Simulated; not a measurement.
Start from BeTe in the zinc blende structure (space group F-43m, No. 216; a = 5.657 Å). Axes: x, y, z lie along the cube axes.

Level of theory: r2SCAN, no SOC.

Strains are applied to the cell and any free atomic positions relax; under biaxial strain the out-of-plane vector relaxes too.

One change was made to it. Results:

```csv
quantity,base,after
band gap,2.37 eV,2.22 eV
energy relative to the base (free energy F),0 meV/atom,+3.7 meV/atom
volume per atom,22.63 Å³,22.20 Å³
```

What was done to the base?
A) biaxial strain −3.00 %, plane normal [001], relaxed out of plane
B) biaxial strain −1.50 %, plane normal [001], relaxed out of plane
C) biaxial strain −2.50 %, plane normal [001], relaxed out of plane

B, biaxial strain −1.50 %, plane normal [001], relaxed out of plane. For comparison, the band gap in the other runs: biaxial strain −3.00 %, plane normal [001], relaxed out of plane gives 2.05 eV; biaxial strain −2.50 %, plane normal [001], relaxed out of plane gives 2.10 eV.

With Te present, leaving out spin-orbit coupling can change the band edges. Whether these cells are dynamically stable was not tested.
